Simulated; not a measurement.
## Cl on the 1x1 (111) surface of fcc Ag, one in a 1x1 cell, started at the site 'hollow Ag-Ag-Ag over Ag at depth 4.7 Å'

Level of theory: PBE (plane waves to 420 eV, PAW).

Model: 5-atom slab, 7.1 Å thick at the start under the adsorbate (thin: gaps and levels are the slab's own), 12x12x1 mesh, Fermi-Dirac 0.1 eV, dipole correction, 2 atoms held, the rest relaxed; held to the start's symmetry, so lower structures may exist; no spin, no spin-orbit, no U, no dispersion correction. At the end it is bonded to 3 Ag. In PBE it is, or lies within 0.03 eV of, the lowest of the starts that converged.

| Quantity | Value |
|---|---|
| adsorption energy against ½ Cl2(g) | -0.14 eV |
| work function of the top face | 6.42 eV |
| change of the work function | 1.98 eV |
| change of the step from the bottom to the top vacuum level, against the clean slab | 2.02 eV |
| energy released by relaxation | 0.14 eV |
| height of the binding atom over the mean of the host atoms within 0.3 Å of the top one | 2.148 Å |
| shortest distance from the binding atom to each of the top three Ag layers | 2.74 Å (three Ag), 4.81 Å, 6.88 Å |
| largest move of a host atom | 0.02 Å |
| cost | around 15 core-seconds (rough) |

A negative adsorption energy means that the adsorbate is more stable on the surface than in its reference.
